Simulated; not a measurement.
# fcc Al: the defect Al vacancy + Ti on the Al site

Level of theory: PBE, PAW (plane waves to 420 eV). Cell and caveats: 108-site cell; 4×4×4 shifted k-points; start: the Al site; Al 2.86 Å away; no Hubbard U; energies good to tenths of an eV; the relaxation kept the symmetry of the starting site; relaxed from one start, so a lower configuration may exist.

Neighbours after relaxation, in Å: of the emptied site: Al 2.79, Al 2.79, Al 2.79, Al 2.79, Al 2.79, Al 2.79, Al 2.81, Al 2.81 (the shell may go on); of the Ti atom: Al 2.81, Al 2.81, Al 2.81, Al 2.81, Al 2.81, Al 2.81, Al 2.81, Al 2.82 (the shell may go on).

Formation energies E_f are those of the neutral cell. Chemical conditions: impurity bounded by its compound with the host (Δμ(Al) = 0.00 eV, Δμ(Ti) = -1.58 eV, bounded by TiAl3 (I4/mmm); only phases computed here count, gases as isolated molecules at 0 K). Reference phases: Al: fcc Al, Ti: hcp Ti.

```csv
charge,moment (μB),point group,largest move off a lattice site (Å),"E_f, impurity bounded by its compound with the host (eV)"
0,not spin-polarised,C2v,0.08,1.27
```

Point groups are those of the whole cell at tolerances of 0.03 and 0.1 Å ("near" where only the looser one holds); none is given for unsettled states.

All states together cost very roughly 40 core-minutes.
